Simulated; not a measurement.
Input and output of a self-consistent single point for Y3Mg (P1, 4 atoms in the cell) (unnamed code).

Computed with LDA (PW92), PAW files made with PBE (plane waves; the unnamed code).

```yaml
crystal:
  lattice:
    - [3.53643, 0.00000, 0.00000]
    - [-1.76822, 3.06264, 0.00000]
    - [0.00000, 0.00000, 11.47128]
  atoms:
    - { symbol: Y, position: [0.00128, 0.00044, 0.49829] }
    - { symbol: Y, position: [0.33598, 0.66296, 0.24771] }
    - { symbol: Y, position: [0.33299, 0.67469, 0.75181] }
    - { symbol: Mg, position: [0.99642, 0.99524, 0.00218] }
```

Reference input (self-consistent single point, DFT, PBEsol, plane waves, PAW files made with PBE): kpoints.mp_grid.grid = 6 6 2; hamiltonian.xc = pbesol; hamiltonian.pseudopotentials = {kind: paw} (the program's default PAW files); scf.occupations.method = fermi_dirac; scf.occupations.width = 0.1 eV. This run's input differs from it in these lines:

Unnamed-code input:
```diff
@@ -14,3 +14,3 @@
 hamiltonian:
-  xc: pbesol
+  xc: lda
   pseudopotentials: { paw: { folder: ./paw }, kind: paw }
```

Output, abridged:

```
SCF iter   1: F=—  HF=-13139.820631 eV  |F-HF|=—  |Δ(HF+E_count)|=         —  Δρ=2.92e-2  dr2=2.47e1  ethr=3.10e-3  ⟨swp⟩=5.1  Hψ=3784  notcnv=0
all-band conjugate gradients solve this SCF's bands
preconditioner: auto → Kerker (q_TF=auto, 2.286 Å⁻¹)
SCF iter   2: F=—  HF=-13138.756289 eV  |F-HF|=—  |Δ(HF+E_count)|=    1.06e0  Δρ=1.70e-2  dr2=7.55e0  ethr=3.10e-3  ⟨swp⟩=5.2  Hψ=6570  notcnv=0
automatic band count: the SCF goes on with 30 bands, as 26 were too few: the levels above may hold too much charge
   [... lines left out ...]
SCF iter   7: F=—  HF=-13138.148213 eV  |F-HF|=—  |Δ(HF+E_count)|=   2.04e-5  Δρ=5.89e-5  dr2=3.73e-5  ethr=1.27e-6  ⟨swp⟩=1.0  Hψ=1201  notcnv=0
SCF iter   8: F=—  HF=-13138.148211 eV  |F-HF|=—  |Δ(HF+E_count)|=   1.65e-6  Δρ=1.84e-5  dr2=3.56e-6  ethr=8.67e-8  ⟨swp⟩=1.3  Hψ=1278  notcnv=0
SCF iter   9: F=—  HF=-13138.148211 eV  |F-HF|=—  |Δ(HF+E_count)|=   2.50e-7  Δρ=5.40e-6  dr2=1.34e-7  ethr=8.28e-9  ⟨swp⟩=1.8  Hψ=1450  notcnv=0
SCF iter  10: F=-13138.148211 eV  HF=-13138.148211 eV  |F-HF|=3.95e-9  |Δ(HF+E_count)|=   2.43e-8  Δρ=1.35e-6  dr2=5.77e-9  ethr=2.33e-10  ⟨swp⟩=5.2  Hψ=4093  notcnv=0
SCF 1 converged in 10 iterations: F = -13138.148211 eV  dr2 = 5.77e-9
Free energy (F): -13138.148211 eV
Internal energy: -13137.957213 eV  (E = F + TS)
E sigma→0 (E₀):  -13138.052712 eV
Entropy (-TS):   -0.190998 eV (-47.750 meV/atom)
Fermi energy:    8.152508 eV
--- Forces (eV/Å), atoms counted from 1 ---
  atom   1  Y     -0.00417766     0.00431270     0.05971154
  atom   2  Y     -0.01192571     0.00440689     0.02178306
  atom   3  Y      0.01255569    -0.02141602    -0.02050345
  atom   4  Mg     0.00354776     0.01269639    -0.06098993
--- Stress (GPa, compression-positive) ---
       -2.944794       0.003807       0.043085
        0.003807      -3.041249      -0.055429
        0.043085      -0.055429      -3.940681
  P = ⅓ Tr σ = -3.3089 GPa (-33.089 kbar)
  The stress holds the Pulay correction. Without it, at fixed plane waves, as pw.x and ABINIT print it: P = -3.3130 GPa
```

The run converged in 10 iterations. Against the reference run the pressure goes from -1.70 to -3.31 GPa and the largest force goes from 0.070 to 0.062 eV/Å.

The starting cell comes from a database of computed structures (which also holds hypothetical and non-ambient phases and stackings), without a prior relaxation at this level. Its atoms were displaced at random from the sites of space group no. 187. With a pressure of about -3 GPa the cell is away from its equilibrium volume at this level. The unnamed code's pressure includes its estimate of the finite-basis (Pulay) stress.
